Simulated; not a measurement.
**BP, response to strain**

Start from BP in the zinc blende structure (space group F-43m, No. 216).

```yaml
crystal:
  lattice:
    - [0.00000, 2.27414, 2.27414]
    - [2.27414, 0.00000, 2.27414]
    - [2.27414, 2.27414, 0.00000]
  atoms:
    - { symbol: P, position: [0.75000, 0.75000, 0.75000] }
    - { symbol: B, position: [0.00000, 0.00000, 0.00000] }
```

Cartesian axes are those of the cell as printed.

Strains are applied to the cell and any free atomic positions relax; under biaxial strain the out-of-plane vector relaxes too; under stress the whole cell relaxes.

Levels (PAW, earlier PAW set): PBE (420 eV, without spin-orbit coupling); r2SCAN (500 eV, no SOC).

The base cell above is that of PBE; each level relaxes its own structures.

```tsv
case	band gap, PBE	band gap, r2SCAN
biaxial strain +1.63 %, plane normal [001], relaxed out of plane	0.94 eV	1.09 eV
isotropic strain −3.43 %	1.09 eV	1.25 eV
isotropic strain +0.54 %	1.27 eV	1.43 eV
isotropic strain +0.93 %	1.29 eV	?
uniaxial strain ε_yy = −1.46 %	1.01 eV	1.16 eV
uniaxial strain ε_yy = +0.31 %	1.23 eV	?
uniaxial strain ε_zz = −1.31 %	1.03 eV	?
uniaxial strain ε_zz = −0.58 %	1.15 eV	1.31 eV
tensor shear ε_xy = +2.85 %	0.65 eV	0.79 eV
tensor shear ε_xy = −1.08 %	1.11 eV	?
uniaxial stress, 1 GPa tension along z	1.22 eV	?
uniaxial stress, 0.5 GPa compression along z	1.22 eV	?
```

Problem. Some entries are withheld; estimate them.

Solution. 
- isotropic strain +0.93 %, band gap, r2SCAN: 1.45 eV
- uniaxial strain ε_yy = +0.31 %, band gap, r2SCAN: 1.39 eV
- uniaxial strain ε_zz = −1.31 %, band gap, r2SCAN: 1.18 eV
- tensor shear ε_xy = −1.08 %, band gap, r2SCAN: 1.27 eV
- uniaxial stress, 1 GPa tension along z, band gap, r2SCAN: 1.38 eV
- uniaxial stress, 0.5 GPa compression along z, band gap, r2SCAN: 1.38 eV

PBE lies below r2SCAN in every row, by 0.14 eV to 0.16 eV. They put the cases in the same order.

Beyond what the load breaks, stability against distortions was not tested.
